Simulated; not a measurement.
How far PBE and r2SCAN part for TiC, biaxial strain +0.84 %, plane normal [001], relaxed out of plane

The reference is TiC in the rock salt structure (space group Fm-3m, No. 225; a = 4.3327 Å; relaxed with 0.1 eV smearing). Axes: x, y, z lie along the cube axes.

(Cell as relaxed with PBE.)

Levels (PAW, earlier PAW set): PBE (420 eV, without spin-orbit coupling); r2SCAN (500 eV, scalar-relativistic without spin-orbit coupling).

Each level relaxes its own structure.

```
base                      PBE    r2SCAN
-------------------  --------  --------
volume per atom      10.17 Å³  10.14 Å³
lattice parameter a   4.333 Å   4.329 Å
band gap                 zero      zero
```

Modification: tensile biaxial strain of 0.84 % in the plane normal to [001], as in epitaxy on a mismatched substrate; the out-of-plane cell vector and the atoms relax.

```json
[
 {"quantity": "mean in-plane stress (compression positive)", "PBE": "-4.6 GPa", "r2SCAN": "-4.8 GPa"},
 {"quantity": "ratio −ε⊥/ε∥", "PBE": "0.47", "r2SCAN": "0.48"}
]
```

PBE's in-plane stress lies 0.2 GPa above r2SCAN's. Neither level is exact; r2SCAN is the comparison here, not a measurement.

Whether these cells are dynamically stable was not tested. All final runs are without spin polarisation.
